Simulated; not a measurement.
A structure of Ga2O3 (bixbyite start, 80-atom cell) (held in this type by symmetry, stable or not) off equilibrium:

```yaml
crystal:
  lattice:
    - [9.40000, 0.00000, 0.00000]
    - [0.00000, 9.40000, 0.00000]
    - [0.00000, 0.00000, 9.40000]
  atoms:
    - { symbol: Ga, position: [0.75000, 0.25000, 0.25000] }
    - { symbol: Ga, position: [0.25000, 0.75000, 0.75000] }
    - { symbol: Ga, position: [0.25000, 0.25000, 0.25000] }
    - { symbol: Ga, position: [0.75000, 0.75000, 0.75000] }
    - { symbol: Ga, position: [0.25000, 0.75000, 0.25000] }
    - { symbol: Ga, position: [0.75000, 0.25000, 0.75000] }
    - { symbol: Ga, position: [0.25000, 0.25000, 0.75000] }
    - { symbol: Ga, position: [0.75000, 0.75000, 0.25000] }
    - { symbol: Ga, position: [0.00000, 0.25000, 0.46680] }
    - { symbol: Ga, position: [0.50000, 0.75000, 0.96680] }
    - { symbol: Ga, position: [0.03320, 0.50000, 0.25000] }
    - { symbol: Ga, position: [0.53320, 0.00000, 0.75000] }
    - { symbol: Ga, position: [0.46680, 0.50000, 0.75000] }
    - { symbol: Ga, position: [0.96680, 0.00000, 0.25000] }
    - { symbol: Ga, position: [0.25000, 0.03320, 0.50000] }
    - { symbol: Ga, position: [0.75000, 0.53320, 0.00000] }
    - { symbol: Ga, position: [0.75000, 0.46680, 0.50000] }
    - { symbol: Ga, position: [0.25000, 0.96680, 0.00000] }
    - { symbol: Ga, position: [0.00000, 0.75000, 0.03320] }
    - { symbol: Ga, position: [0.50000, 0.25000, 0.53320] }
    - { symbol: Ga, position: [0.03320, 0.00000, 0.75000] }
    - { symbol: Ga, position: [0.53320, 0.50000, 0.25000] }
    - { symbol: Ga, position: [0.25000, 0.46680, 0.00000] }
    - { symbol: Ga, position: [0.75000, 0.96680, 0.50000] }
    - { symbol: Ga, position: [0.46680, 0.00000, 0.25000] }
    - { symbol: Ga, position: [0.96680, 0.50000, 0.75000] }
    - { symbol: Ga, position: [0.75000, 0.03320, 0.00000] }
    - { symbol: Ga, position: [0.25000, 0.53320, 0.50000] }
    - { symbol: Ga, position: [0.50000, 0.25000, 0.03320] }
    - { symbol: Ga, position: [0.00000, 0.75000, 0.53320] }
    - { symbol: Ga, position: [0.50000, 0.75000, 0.46680] }
    - { symbol: Ga, position: [0.00000, 0.25000, 0.96680] }
    - { symbol: O, position: [0.34710, 0.61680, 0.89050] }
    - { symbol: O, position: [0.84710, 0.11680, 0.39050] }
    - { symbol: O, position: [0.10950, 0.34710, 0.11680] }
    - { symbol: O, position: [0.60950, 0.84710, 0.61680] }
    - { symbol: O, position: [0.89050, 0.15290, 0.11680] }
    - { symbol: O, position: [0.39050, 0.65290, 0.61680] }
    - { symbol: O, position: [0.60950, 0.15290, 0.88320] }
    - { symbol: O, position: [0.10950, 0.65290, 0.38320] }
    - { symbol: O, position: [0.39050, 0.34710, 0.88320] }
    - { symbol: O, position: [0.89050, 0.84710, 0.38320] }
    - { symbol: O, position: [0.11680, 0.10950, 0.34710] }
    - { symbol: O, position: [0.61680, 0.60950, 0.84710] }
    - { symbol: O, position: [0.88320, 0.39050, 0.34710] }
    - { symbol: O, position: [0.38320, 0.89050, 0.84710] }
    - { symbol: O, position: [0.34710, 0.38320, 0.60950] }
    - { symbol: O, position: [0.84710, 0.88320, 0.10950] }
    - { symbol: O, position: [0.10950, 0.15290, 0.61680] }
    - { symbol: O, position: [0.60950, 0.65290, 0.11680] }
    - { symbol: O, position: [0.38320, 0.39050, 0.15290] }
    - { symbol: O, position: [0.88320, 0.89050, 0.65290] }
    - { symbol: O, position: [0.60950, 0.34710, 0.38320] }
    - { symbol: O, position: [0.10950, 0.84710, 0.88320] }
    - { symbol: O, position: [0.89050, 0.34710, 0.61680] }
    - { symbol: O, position: [0.39050, 0.84710, 0.11680] }
    - { symbol: O, position: [0.39050, 0.15290, 0.38320] }
    - { symbol: O, position: [0.89050, 0.65290, 0.88320] }
    - { symbol: O, position: [0.61680, 0.10950, 0.15290] }
    - { symbol: O, position: [0.11680, 0.60950, 0.65290] }
    - { symbol: O, position: [0.38320, 0.60950, 0.34710] }
    - { symbol: O, position: [0.88320, 0.10950, 0.84710] }
    - { symbol: O, position: [0.61680, 0.89050, 0.34710] }
    - { symbol: O, position: [0.11680, 0.39050, 0.84710] }
    - { symbol: O, position: [0.15290, 0.38320, 0.39050] }
    - { symbol: O, position: [0.65290, 0.88320, 0.89050] }
    - { symbol: O, position: [0.15290, 0.88320, 0.60950] }
    - { symbol: O, position: [0.65290, 0.38320, 0.10950] }
    - { symbol: O, position: [0.11680, 0.89050, 0.15290] }
    - { symbol: O, position: [0.61680, 0.39050, 0.65290] }
    - { symbol: O, position: [0.88320, 0.60950, 0.15290] }
    - { symbol: O, position: [0.38320, 0.10950, 0.65290] }
    - { symbol: O, position: [0.34710, 0.11680, 0.10950] }
    - { symbol: O, position: [0.84710, 0.61680, 0.60950] }
    - { symbol: O, position: [0.34710, 0.88320, 0.39050] }
    - { symbol: O, position: [0.84710, 0.38320, 0.89050] }
    - { symbol: O, position: [0.15290, 0.11680, 0.89050] }
    - { symbol: O, position: [0.65290, 0.61680, 0.39050] }
    - { symbol: O, position: [0.15290, 0.61680, 0.10950] }
    - { symbol: O, position: [0.65290, 0.11680, 0.60950] }
```

Computed with PBE (plane waves to 420 eV, PAW). Scalar-relativistic, without spin–orbit coupling. Its k-point mesh 2×2×2 shifted by 0.5, 0.5, 0.5, Fermi–Dirac width 0.01 eV.

Question: What forces act on the atoms (eV/Å, in the order given), and what is the pressure?

Answer: 
| atom | Fx | Fy | Fz |
|---|---|---|---|
| Ga1 | 0.000 | 0.000 | 0.000 |
| Ga2 | 0.000 | 0.000 | 0.000 |
| Ga3 | 0.000 | 0.000 | 0.000 |
| Ga4 | 0.000 | 0.000 | 0.000 |
| Ga5 | 0.000 | 0.000 | 0.000 |
| Ga6 | 0.000 | 0.000 | 0.000 |
| Ga7 | 0.000 | 0.000 | 0.000 |
| Ga8 | 0.000 | 0.000 | 0.000 |
| Ga9 | 0.000 | 0.000 | 0.095 |
| Ga10 | 0.000 | 0.000 | 0.095 |
| Ga11 | -0.095 | 0.000 | 0.000 |
| Ga12 | -0.095 | 0.000 | 0.000 |
| Ga13 | 0.095 | 0.000 | 0.000 |
| Ga14 | 0.095 | 0.000 | 0.000 |
| Ga15 | 0.000 | -0.095 | 0.000 |
| Ga16 | 0.000 | -0.095 | 0.000 |
| Ga17 | 0.000 | 0.095 | 0.000 |
| Ga18 | 0.000 | 0.095 | 0.000 |
| Ga19 | 0.000 | 0.000 | -0.095 |
| Ga20 | 0.000 | 0.000 | -0.095 |
| Ga21 | -0.095 | 0.000 | 0.000 |
| Ga22 | -0.095 | 0.000 | 0.000 |
| Ga23 | 0.000 | 0.095 | 0.000 |
| Ga24 | 0.000 | 0.095 | 0.000 |
| Ga25 | 0.095 | 0.000 | 0.000 |
| Ga26 | 0.095 | 0.000 | 0.000 |
| Ga27 | 0.000 | -0.095 | 0.000 |
| Ga28 | 0.000 | -0.095 | 0.000 |
| Ga29 | 0.000 | 0.000 | -0.095 |
| Ga30 | 0.000 | 0.000 | -0.095 |
| Ga31 | 0.000 | 0.000 | 0.095 |
| Ga32 | 0.000 | 0.000 | 0.095 |
| O33 | -0.514 | 0.114 | 0.063 |
| O34 | -0.514 | 0.114 | 0.063 |
| O35 | -0.063 | -0.514 | 0.114 |
| O36 | -0.063 | -0.514 | 0.114 |
| O37 | 0.063 | 0.514 | 0.114 |
| O38 | 0.063 | 0.514 | 0.114 |
| O39 | -0.063 | 0.514 | -0.114 |
| O40 | -0.063 | 0.514 | -0.114 |
| O41 | 0.063 | -0.514 | -0.114 |
| O42 | 0.063 | -0.514 | -0.114 |
| O43 | 0.114 | -0.063 | -0.514 |
| O44 | 0.114 | -0.063 | -0.514 |
| O45 | -0.114 | 0.063 | -0.514 |
| O46 | -0.114 | 0.063 | -0.514 |
| O47 | -0.514 | -0.114 | -0.063 |
| O48 | -0.514 | -0.114 | -0.063 |
| O49 | -0.063 | 0.514 | 0.114 |
| O50 | -0.063 | 0.514 | 0.114 |
| O51 | -0.114 | 0.063 | 0.514 |
| O52 | -0.114 | 0.063 | 0.514 |
| O53 | -0.063 | -0.514 | -0.114 |
| O54 | -0.063 | -0.514 | -0.114 |
| O55 | 0.063 | -0.514 | 0.114 |
| O56 | 0.063 | -0.514 | 0.114 |
| O57 | 0.063 | 0.514 | -0.114 |
| O58 | 0.063 | 0.514 | -0.114 |
| O59 | 0.114 | -0.063 | 0.514 |
| O60 | 0.114 | -0.063 | 0.514 |
| O61 | -0.114 | -0.063 | -0.514 |
| O62 | -0.114 | -0.063 | -0.514 |
| O63 | 0.114 | 0.063 | -0.514 |
| O64 | 0.114 | 0.063 | -0.514 |
| O65 | 0.514 | -0.114 | 0.063 |
| O66 | 0.514 | -0.114 | 0.063 |
| O67 | 0.514 | -0.114 | -0.063 |
| O68 | 0.514 | -0.114 | -0.063 |
| O69 | 0.114 | 0.063 | 0.514 |
| O70 | 0.114 | 0.063 | 0.514 |
| O71 | -0.114 | -0.063 | 0.514 |
| O72 | -0.114 | -0.063 | 0.514 |
| O73 | -0.514 | 0.114 | -0.063 |
| O74 | -0.514 | 0.114 | -0.063 |
| O75 | -0.514 | -0.114 | 0.063 |
| O76 | -0.514 | -0.114 | 0.063 |
| O77 | 0.514 | 0.114 | 0.063 |
| O78 | 0.514 | 0.114 | 0.063 |
| O79 | 0.514 | 0.114 | -0.063 |
| O80 | 0.514 | 0.114 | -0.063 |

Pressure: 0.32 GPa.
